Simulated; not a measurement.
Base system: YN in the rock salt structure (space group Fm-3m, No. 225; a = 4.906 Å). Axes: x, y, z lie along the cube axes.

Now apply this change: tensor shear ε_xy = +0.57 % (engineering shear γ = 0.0114); the atoms relax in the strained cell.

Method: PBE, spin-orbit coupling left out.

Problem. Give the band edges at the high-symmetry points of the new zone, measured from its valence-band maximum.

Solution. 
| point | valence edge (eV) | conduction edge (eV) |
|---|---|---|
| Γ | 0.00 | 3.03 |
| X | -0.39 | 0.19 |
| F₂ | -1.39 | 2.50 |
| Σ₀ | -1.39 | 2.50 |
| Y₀ | -1.26 | 2.35 |
| U₀ | -1.26 | 2.35 |
| R | -2.24 | 5.63 |
| W | -1.55 | 3.94 |
| S | -2.19 | 5.59 |
| T | -0.42 | 0.19 |

The gap is 0.19 eV, indirect, Γ → X.

Whether these cells are dynamically stable was not tested. The zero or small gap of YN can change with the level of theory. k-point labels follow each cell's own Brillouin zone.
